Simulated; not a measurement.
A (0001) superlattice of 6 layers of AlN and 6 of Al0.125Ga0.875N (both in the wurtzite type), in-plane lattice that of AlN; the cell holds Al27N48Ga21 (the alloy is one fixed pattern in a 16-atom cell, repeated, and so ordered). The layers are 15.1 Å (AlN) and 15.8 Å (Al0.125Ga0.875N) thick, and the averaged potential energy of an electron has a slope of +4.6 MV/cm × e in AlN.

These are PBE (plane waves to 420 eV, PAW) values and carry that method's errors. Spin–orbit coupling is left out. Its k-point mesh 5×5×1, Fermi–Dirac width 0.01 eV.

Problem. What slope does periodicity ask of Al0.125Ga0.875N, and what drop builds up across AlN?

Solution. The potential must return over a period, so the slope in Al0.125Ga0.875N is −(+4.6) × 15.1 / 15.8 = -4.4 MV/cm × e if the steps at the two interfaces cancel; the supercell shows -4.0. The drop across AlN is 0.69 eV.
